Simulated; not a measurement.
Consider a periodic stack without vacuum, bcc Mo (0 0 1) on rock-salt PbTe (0 0 1) (film strained to the substrate, started from cuts of the bulks and a machine-learned relaxation; slabs Pb4Te4 and Mo12, which can lie off the formulas): substrate slab Pb4Te4, film Mo12, surface cells [[1, 0], [1, 1]] and [[-1, 1], [-1, -1]], film strained by +3.9 and +3.9 %, outermost planes PbTe/PbTe and Mo/Mo as cut, which need not be the usual terminations and can put a slab off its formula. Its start:

```
Mo3PbTe
1.0
    4.64655     0.00000    -0.01838
    0.00000     4.64655    -0.01466
   -0.86989     1.09093    21.98856
Pb Te Mo
4 4 12
Direct
  0.03391   0.94467   0.20352
  0.44414   0.55833   0.03301
  0.08141   0.93339   0.50229
  0.55540   0.42876   0.33497
  0.54093   0.44489   0.19090
  0.94055   0.06233   0.01914
  0.58018   0.43210   0.49971
  0.05823   0.93185   0.34954
  0.87166   0.64727   0.67292
  0.36090   0.13671   0.67290
  0.84020   0.16954   0.61051
  0.36540   0.64432   0.61046
  0.89653   0.60854   0.81020
  0.39661   0.10860   0.81022
  0.88109   0.12519   0.74379
  0.38291   0.62338   0.74370
  0.92762   0.57619   0.94452
  0.42735   0.07572   0.94454
  0.91330   0.09079   0.88184
  0.41168   0.59239   0.88141
```

The start was prepared with a machine-learned potential, and the result is one local minimum, with the in-plane cell held and forces under 0.04 eV/Å; either slab can end far from its bulk form.

These are PBE (plane waves to 420 eV, PAW) values and carry that method's errors. Spin–orbit coupling is left out; the runs are not spin-polarised. Its k-point mesh 7×7×1, Fermi–Dirac width 0.05 eV.

### Question
Predict the relaxed interface.

### Answer
| Item | Value |
|---|---|
| interface area | 21.6 Å² |
| period | 21.54 Å |
| heights between the nearest atoms of the two slabs at the two interfaces | 1.75 and 1.75 Å |
| Mo–Pb contacts across the interfaces within 1.22 times the sum of covalent radii | 10, mean 3.26 Å |
| Mo–Te contacts across the interfaces within 1.22 times the sum of covalent radii | 10, mean 2.95 Å |

The PbTe slab does not keep its rock-salt stacking: each of its two outer layers slides sideways by about half a surface cell against the inner two.
